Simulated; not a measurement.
Start from KI in the rock salt structure (space group Fm-3m, No. 225; a = 7.182 Å). Axes: x, y, z lie along the cube axes.

All numbers come from PBE, without spin-orbit coupling.

Before the change:

| Property | Result |
|---|---|
| Valley order | Γ 3.86 eV; X along ⟨100⟩ 5.02 eV |
| Electron mass | 0.34 mₑ (at Γ) |
| Pressure | 0.00 GPa |

It is then changed as follows: uniaxial strain ε_zz = −1.50 %, all other strain components held at zero, atoms relaxed at fixed cell.

Q: Predict the new valley order, electron mass and pressure.

A: The valley order (the lowest conduction-band minima on the path, energy above the VBM, named in the base's zone) changes from Γ 3.86 eV; X along ⟨100⟩ 5.02 eV to Γ 3.89 eV; X along [001] 4.98 eV; X along [100] 5.00 eV; the electron mass is still 0.34 mₑ (at Γ); the pressure (mean of the normal stresses, compression positive) goes from zero to 0.17 GPa.

Spin-orbit coupling, missing from the scalar runs, can matter with I. The levels and masses belong to the bands next to the band gap. Effective masses come from finite differences of ±0.01 Å⁻¹. Whether these cells are dynamically stable was not tested.
